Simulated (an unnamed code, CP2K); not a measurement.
An unnamed-code input for a self-consistent single point of CaS (Fm-3m, 2 atoms in the cell) (DFT, PBEsol, plane waves, PAW files made with PBE):

Unnamed-code input:
```yaml
# CaS
crystal:
  lattice:
    - [0.000000, 2.795328, 2.795328]
    - [2.795328, 0.000000, 2.795328]
    - [2.795328, 2.795328, 0.000000]
  atoms:
    - { symbol: Ca, position_ang: [0.000000, 0.000000, 0.000000] }
    - { symbol: S, position_ang: [2.795328, 2.795328, 2.795328] }
kpoints:
  mp_grid: { grid: [8, 8, 8] }
hamiltonian:
  xc: pbesol
  pseudopotentials: { paw: { folder: ./paw }, kind: paw }
scf:
  occupations: { method: fixed }
output:
  forces: true
  eigenvalues: true
  stress: true
```

### Question
Translate this input to CP2K.

### Answer
This is the input that was run; spellings and numerical settings could be chosen otherwise.

```
&GLOBAL
  PROJECT bulk
  RUN_TYPE ENERGY_FORCE
  PRINT_LEVEL LOW
&END GLOBAL
&FORCE_EVAL
  METHOD Quickstep
  STRESS_TENSOR ANALYTICAL
  &DFT
    BASIS_SET_FILE_NAME BASIS_MOLOPT
    POTENTIAL_FILE_NAME GTH_POTENTIALS
    &QS
      METHOD GPW
      EPS_DEFAULT 1E-11
    &END QS
    &MGRID
      CUTOFF 500
      REL_CUTOFF 40
      NGRIDS 5
    &END MGRID
    &SCF
      SCF_GUESS ATOMIC
      EPS_SCF 1E-7
      MAX_SCF 100
      ADDED_MOS 4
      &DIAGONALIZATION
        ALGORITHM STANDARD
      &END DIAGONALIZATION
      &MIXING
        METHOD BROYDEN_MIXING
        ALPHA 0.3
        NBUFFER 12
      &END MIXING
    &END SCF
    &KPOINTS
      SCHEME MONKHORST-PACK 8 8 8
      GAMMA_CENTERED T
    &END KPOINTS
    &XC
      &XC_FUNCTIONAL
        &PBE
          PARAMETRIZATION PBESOL
        &END PBE
      &END XC_FUNCTIONAL
    &END XC
    &PRINT
      &MO
        EIGENVALUES T
        OCCUPATION_NUMBERS T
        NDIGITS 8
        FILENAME mo
        &EACH
          QS_SCF 0
        &END EACH
        ADD_LAST NUMERIC
      &END MO
      &MULLIKEN OFF
      &END MULLIKEN
    &END PRINT
  &END DFT
  &SUBSYS
    &CELL
      A 3.95319100 0.00000000 0.00000000
      B 1.97659500 3.42356400 0.00000000
      C 1.97659500 1.14118800 3.22776700
      PERIODIC XYZ
    &END CELL
    &COORD
      SCALED
      Ca       0.00000000     0.00000000     0.00000000
      S        0.50000000     0.50000000     0.50000000
    &END COORD
    &KIND Ca
      BASIS_SET DZVP-MOLOPT-SR-GTH
      POTENTIAL GTH-PBE-q10
    &END KIND
    &KIND S
      BASIS_SET DZVP-MOLOPT-SR-GTH
      POTENTIAL GTH-PBE-q6
    &END KIND
  &END SUBSYS
  &PRINT
    &FORCES ON
    &END FORCES
    &STRESS_TENSOR ON
    &END STRESS_TENSOR
  &END PRINT
&END FORCE_EVAL
```

Basis, cutoffs, solver keys and any potentials are the target program's own. This input uses DFT PBEsol, GPW, DZVP-MOLOPT-SR-GTH basis, GTH-PBE potentials (GTH_POTENTIALS). Both were run: pressure 1.44 GPa in the unnamed code and 2.81 in CP2K; gap on the mesh 2.097 eV in the unnamed code and 2.196 in CP2K. The unnamed code's pressure is the one without its finite-basis correction.

On CP2K: the starting cell comes from a database of computed structures (which also holds hypothetical and non-ambient phases and stackings), without a prior relaxation at this level. For this run, on top of that: lattice scaled by 0.98. Values carry the incompleteness of an atom-centred basis. The potentials were made for another functional than the one used.

On the unnamed code: the starting cell comes from a database of computed structures (which also holds hypothetical and non-ambient phases and stackings), without a prior relaxation at this level. For this run, on top of that: lattice scaled by 0.98.
